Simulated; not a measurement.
Consider a (001) superlattice of 6 double layers of AlSb and 6 of GaSb (both in the zinc blende type), in-plane lattice that of AlSb; the cell holds Al6Sb12Ga6.

All values below come from PBE (plane waves to 420 eV, PAW). Spin–orbit coupling is left out; with elements this heavy it can move edges by tenths of an eV. Its k-point mesh 7×7×1, Fermi–Dirac width 0.01 eV.

Predict its period and gap.

period: 37.24 Å
in-plane lattice vector: 4.404 Å
PBE gap of the superlattice over the mesh and listed points off it: 0.33 eV
